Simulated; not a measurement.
Subject: the energy of the reaction as written. Reaction: 2 cell B → cell A. The sign is products less reactants.

Cell A: a sheet of composition Cr2, 2 atoms, hexagonal cell of 2.79 Å (6.8 Å²), symmetry P-3m1, 1.4 Å thick under 15 Å of vacuum, in-plane vectors relaxed; planes from bottom to top: Cr × 2; a model cell; spin state with PBE: no moments, k-point mesh 18×18×1.
```
CELL_PARAMETERS angstrom
      2.79351     0.00000     0.00000
     -1.39675     2.41925     0.00000
      0.00000     0.00000    16.80822
ATOMIC_POSITIONS crystal
  Cr 0.33333 0.66667 0.54255
  Cr 0.66667 0.33333 0.45745
```

Cell B: a sheet of composition Cr, 1 atom, hexagonal cell of 2.34 Å (4.7 Å²), symmetry P6/mmm, 0.0 Å thick under 16 Å of vacuum, in-plane vectors relaxed; planes from bottom to top: Cr; a model cell; spin state with PBE: no moments, k-point mesh 30×30×1.
```xyz
1
Lattice="2.3404 0.0000 0.0000 -1.1702 2.0268 0.0000 0.0000 0.0000 16.0000" Properties=species:S:1:pos:R:3 pbc="T T T"
Cr     0.0000     0.0000     8.0000
```

Computed with an electronic-structure code (plane waves, PAW), the program's default PAW set, cutoff 420 eV. The structures are at rest with PBE. Neutral cells; Fermi-Dirac smearing of at most 0.10 eV in the solids, energies taken to zero width. A dispersion term (D3(BJ), or D4 for r2SCAN) was computed beside these levels and is taken off wherever the name lacks it. Static lattices, no vibrational contributions. The cells' k-point meshes differ in density, so the last digit is unsettled. Cell A has symmetry P-3m1 and got no random move, so less symmetric positions, which may lie lower, weren't tried. Both cells were started with parallel moments only, which vanished; antiferromagnetic orders, which may lie lower in chromium, weren't tried.

### Question
Give the value at the level PBE.

### Answer
-1.92 eV, for 2 cell B → cell A.

The program is an electronic-structure code.
